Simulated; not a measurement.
Consider a (001) superlattice of 3 layers of BaO and 1 of YAs (both in the rock salt type), in-plane lattice that of YAs; the cell holds Ba3O3Y1As1. The period and the atoms are relaxed from an ideal stacking, which stays in P4/mmm, so in-plane polar distortions are not tried.

Level of theory: PBE (plane waves to 420 eV, PAW). Scalar-relativistic, without spin–orbit coupling. Its k-point mesh 9×9×4, Fermi–Dirac width 0.05 eV.

Question: Predict its period.

Answer: period: 11.39 Å
in-plane lattice vector: 4.119 Å
strain of bulk BaO held on this lattice, in plane and along the normal: +4.52 %, then -3.12 %
